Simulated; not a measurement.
Results of PBE0 (plane waves, PAW) for SrSnO3 (Pm-3m, No. 221, 5 atoms in the cell; start mp-546973; a measured phase of this formula has another space group).

Run with plane-wave cutoff 460 eV, 6×6×6 k mesh, Fermi–Dirac smearing 0.01 eV, scalar-relativistic PAW data made under PBE.

Cell (relaxed with PBEsol):

SnSrO$_{3}$ has the cubic space group Pm-3m (No. 221), the cubic perovskite structure, Pearson symbol cP5. Cell: a = b = c = 4.058 Å, α = β = γ = 90.00°. Sr on 1b sees 12 O at 2.869 Å (cuboctahedral). Sn on 1a sees 6 O at 2.029 Å (octahedral). O on 3d has 2 Sn at 2.029 Å and 4 Sr at 2.869 Å (octahedral). (Neighbours: up to the widest gap in distance over summed covalent radii, below 1.35, at either atom; cation-cation and far metal-metal contacts left out.)

Q: Estimate the band gap and smallest direct gap on the k points sampled that the calculation returns.

A: 
band gap: 3.90 eV (on the SCF k mesh)
smallest direct gap on the k points sampled: 4.72 eV

Note: cell and atoms aren't relaxed at this level (pressure -0.6 GPa).

Spin–orbit coupling is not included.

A start named mp-… is a Materials Project structure, which need not be a measured phase.
